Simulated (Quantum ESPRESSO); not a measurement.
## Quantum ESPRESSO run on MgAl2O4 (Fd-3m, 14 atoms in the cell): self-consistent single point

Method of the run: PBE, GBRV 1.5 ultrasoft (PBE) pseudopotentials (plane waves; Quantum ESPRESSO 7.5).

The input file:

```fortran
&CONTROL
   calculation = 'scf'
   prefix = 'MgAl2O4'
   outdir = './tmp/'
   pseudo_dir = './'
   verbosity = 'high'
   tprnfor = .true.
   tstress = .true.
/
&SYSTEM
   ibrav = 0
   nat = 14
   ntyp = 3
   ecutwfc = 40
   ecutrho = 200
   occupations = 'fixed'
   nbnd = 42
/
&ELECTRONS
   conv_thr = 1.0d-9
/
ATOMIC_SPECIES
Mg    24.3050  mg_pbe_v1.4.uspp.F.UPF
Al    26.9815  al_pbe_v1.uspp.F.UPF
O     15.9990  o_pbe_v1.2.uspp.F.UPF
CELL_PARAMETERS {angstrom}
   0.000000000     4.129887000     4.129887000
   4.129887000     0.000000000     4.129887000
   4.129887000     4.129887000     0.000000000
ATOMIC_POSITIONS {crystal}
Mg    0.250000000    0.250000000    0.250000000
Mg    0.000000000    0.000000000    0.000000000
Al    0.125000000    0.625000000    0.625000000
Al    0.625000000    0.625000000    0.125000000
Al    0.625000000    0.125000000    0.625000000
Al    0.625000000    0.625000000    0.625000000
O     0.861280000    0.861280000    0.861280000
O     0.833840000    0.388720000    0.388720000
O     0.861280000    0.861280000    0.416160000
O     0.388720000    0.833840000    0.388720000
O     0.416160000    0.861280000    0.861280000
O     0.388720000    0.388720000    0.388720000
O     0.861280000    0.416160000    0.861280000
O     0.388720000    0.388720000    0.833840000
K_POINTS {automatic}
6 6 6  0 0 0
```

Log, with long lists cut:

```
     Message from routine setup:
     using ibrav=0 with symmetry is DISCOURAGED, use correct ibrav instead
     G-vector sticks info
     --------------------
     sticks:   dense  smooth     PW     G-vecs:    dense   smooth      PW
     Sum        1663    1345    379                45239    32647    5029

     bravais-lattice index     =            0
     lattice parameter (alat)  =      11.0370  a.u.
     unit-cell volume          =     950.6948 (a.u.)^3
     number of atoms/cell      =           14
     number of atomic types    =            3
     number of electrons       =        80.00
     number of Kohn-Sham states=           42
     kinetic-energy cutoff     =      40.0000  Ry
     charge density cutoff     =     200.0000  Ry
     scf convergence threshold =      1.0E-09
     mixing beta               =       0.7000
     number of iterations used =            8  plain     mixing
     Exchange-correlation= SLA  PW   PBE  PBE
                           (   1   4   3   4   0   0   0)

     crystal axes: (cart. coord. in units of alat)
               a(1) = (   0.000000   0.707107   0.707107 )
               a(2) = (   0.707107   0.000000   0.707107 )
               a(3) = (   0.707107   0.707107   0.000000 )

     reciprocal axes: (cart. coord. in units 2 pi/alat)
               b(1) = ( -0.707107  0.707107  0.707107 )
               b(2) = (  0.707107 -0.707107  0.707107 )
               b(3) = (  0.707107  0.707107 -0.707107 )

     ./mg_pbe_v1.4.uspp.F.UPF
     Pseudo is Ultrasoft, Zval = 10.0
     Using radial grid of  821 points,  7 beta functions with:
     Q(r) pseudized with  8 coefficients,  rinner =    1.200   1.200   1.200
                                                       1.200   1.200

     ./al_pbe_v1.uspp.F.UPF
     Pseudo is Ultrasoft + core correction, Zval =  3.0
     Using radial grid of  893 points,  3 beta functions with:
   [... lines left out ...]
         6        Al     tau(   6) = (  0.6250000  0.6250000  0.6250000  )
         7        O      tau(   7) = (  0.8612800  0.8612800  0.8612800  )
         8        O      tau(   8) = (  0.8338400  0.3887200  0.3887200  )
         9        O      tau(   9) = (  0.8612800  0.8612800  0.4161600  )
        10        O      tau(  10) = (  0.3887200  0.8338400  0.3887200  )
        11        O      tau(  11) = (  0.4161600  0.8612800  0.8612800  )
        12        O      tau(  12) = (  0.3887200  0.3887200  0.3887200  )
        13        O      tau(  13) = (  0.8612800  0.4161600  0.8612800  )
        14        O      tau(  14) = (  0.3887200  0.3887200  0.8338400  )

     number of k points=    16
                       cart. coord. in units 2pi/alat
        k(    1) = (   0.0000000   0.0000000   0.0000000), wk =   0.0092593
        k(    2) = (   0.1178511   0.1178511  -0.1178511), wk =   0.0740741
        k(    3) = (   0.2357023   0.2357023  -0.2357023), wk =   0.0740741
   [... 13 lines left out ...]

     Dense  grid:    45239 G-vectors     FFT dimensions: (  60,  60,  60)

     Smooth grid:    32647 G-vectors     FFT dimensions: (  48,  48,  48)

     Initial potential from superposition of free atoms

     starting charge      79.3897, renormalised to      80.0000
     Self-consistent Calculation

     iteration #  1     ecut=    40.00 Ry     beta= 0.70
     Davidson diagonalization with overlap

---- Real-time Memory Report at c_bands before calling an iterative solver
           213 MiB given to the printing process from OS
            98 MiB allocation reported by mallinfo(arena+hblkhd)
------------------
     ethr =  1.00E-02,  avg # of iterations =  2.1

     total energy              =    -536.55912356 Ry
     estimated scf accuracy    <       2.70122804 Ry

     iteration #  2     ecut=    40.00 Ry     beta= 0.70
     Davidson diagonalization with overlap

---- Real-time Memory Report at c_bands before calling an iterative solver
           301 MiB given to the printing process from OS
           144 MiB allocation reported by mallinfo(arena+hblkhd)
------------------
     ethr =  3.38E-03,  avg # of iterations =  3.0

     total energy              =    -537.40384035 Ry
     estimated scf accuracy    <       2.06802689 Ry

     iteration #  3     ecut=    40.00 Ry     beta= 0.70
   [... lines left out ...]
------------------
     ethr =  2.59E-03,  avg # of iterations =  2.0

     total energy              =    -537.72390094 Ry
     estimated scf accuracy    <       0.02218570 Ry

   [... 6 blocks of this kind left out ...]

     iteration # 10     ecut=    40.00 Ry     beta= 0.70
     Davidson diagonalization with overlap

---- Real-time Memory Report at c_bands before calling an iterative solver
           314 MiB given to the printing process from OS
           152 MiB allocation reported by mallinfo(arena+hblkhd)
------------------
     ethr =  3.80E-11,  avg # of iterations =  2.5

     total energy              =    -537.73680584 Ry
     estimated scf accuracy    <          1.4E-09 Ry

     iteration # 11     ecut=    40.00 Ry     beta= 0.70
     Davidson diagonalization with overlap

---- Real-time Memory Report at c_bands before calling an iterative solver
           315 MiB given to the printing process from OS
           152 MiB allocation reported by mallinfo(arena+hblkhd)
------------------
     ethr =  1.71E-12,  avg # of iterations =  2.0
     End of self-consistent calculation

          k = 0.0000 0.0000 0.0000 (  4015 PWs)   bands (ev):

   -66.2096 -66.2093 -32.9966 -32.9966 -32.9966 -32.9943 -32.9943 -32.9943
   -12.1588 -10.8025 -10.2865 -10.2865 -10.2865  -9.9222  -9.9222  -9.9222
     0.6102   0.6102   0.6102   0.7086   1.3331   1.3890   1.3890   3.9777
     3.9777   3.9777   4.4898   4.4898   4.4898   4.9672   4.9672   5.2790
     5.2790   5.2790   5.4711   5.4711   5.4711   5.7997   5.7997   5.7997
    10.6488  13.7540

     occupation numbers
     1.0000   1.0000   1.0000   1.0000   1.0000   1.0000   1.0000   1.0000
     1.0000   1.0000   1.0000   1.0000   1.0000   1.0000   1.0000   1.0000
     1.0000   1.0000   1.0000   1.0000   1.0000   1.0000   1.0000   1.0000
     1.0000   1.0000   1.0000   1.0000   1.0000   1.0000   1.0000   1.0000
     1.0000   1.0000   1.0000   1.0000   1.0000   1.0000   1.0000   1.0000
     0.0000   0.0000

          k = 0.1179 0.1179-0.1179 (  4047 PWs)   bands (ev):

   -66.2096 -66.2093 -32.9966 -32.9966 -32.9966 -32.9944 -32.9943 -32.9943
   -12.0885 -10.8625 -10.3507 -10.2660 -10.2660  -9.9497  -9.9497  -9.9062
     0.7176   0.7176   0.7872   0.8929   1.4159   1.5045   1.5045   3.7662
     3.9141   3.9141   4.3057   4.3057   4.5387   4.9136   4.9136   5.0247
     5.2157   5.2157   5.3978   5.3978   5.4104   5.4414   5.8004   5.8004
    11.1082  13.7826

     occupation numbers
     1.0000   1.0000   1.0000   1.0000   1.0000   1.0000   1.0000   1.0000
     1.0000   1.0000   1.0000   1.0000   1.0000   1.0000   1.0000   1.0000
     1.0000   1.0000   1.0000   1.0000   1.0000   1.0000   1.0000   1.0000
     1.0000   1.0000   1.0000   1.0000   1.0000   1.0000   1.0000   1.0000
     1.0000   1.0000   1.0000   1.0000   1.0000   1.0000   1.0000   1.0000
     0.0000   0.0000

   [... 14 blocks of this kind left out ...]

     highest occupied, lowest unoccupied level (ev):     5.8094   10.6488

!    total energy              =    -537.73680584 Ry
     estimated scf accuracy    <          1.2E-10 Ry

     The total energy is the sum of the following terms:
     one-electron contribution =    -266.08464624 Ry
   [... lines left out ...]
     atom    2 type  1   force =     0.00000000    0.00000000    0.00000000
     atom    3 type  2   force =     0.00000000    0.00000000   -0.00000000
     atom    4 type  2   force =    -0.00000000   -0.00000000    0.00000000
     atom    5 type  2   force =    -0.00000000    0.00000000   -0.00000000
     atom    6 type  2   force =     0.00000000   -0.00000000   -0.00000000
     atom    7 type  3   force =    -0.00093967   -0.00093967   -0.00093967
     atom    8 type  3   force =     0.00093967   -0.00093967   -0.00093967
     atom    9 type  3   force =     0.00093967    0.00093967   -0.00093967
     atom   10 type  3   force =    -0.00093967    0.00093967   -0.00093967
     atom   11 type  3   force =    -0.00093967    0.00093967    0.00093967
     atom   12 type  3   force =     0.00093967    0.00093967    0.00093967
     atom   13 type  3   force =     0.00093967   -0.00093967    0.00093967
     atom   14 type  3   force =    -0.00093967   -0.00093967    0.00093967

     Total force =     0.004603     Total SCF correction =     0.000020

          total   stress  (Ry/bohr**3)                   (kbar)     P=      -50.76
  -0.00034506   0.00000000   0.00000000          -50.76        0.00        0.00
   0.00000000  -0.00034506  -0.00000000            0.00      -50.76       -0.00
   0.00000000   0.00000000  -0.00034506            0.00        0.00      -50.76

   JOB DONE.
```

The run converged in 11 iterations.

The starting cell comes from a database of computed structures (which also holds hypothetical and non-ambient phases and stackings), without a prior relaxation at this level. Its lattice was rescaled by a random factor within 2.5 % of one. With a pressure of about -5 GPa the cell is away from its equilibrium volume at this level.

Cost on one core of a shared machine: roughly 80 s.
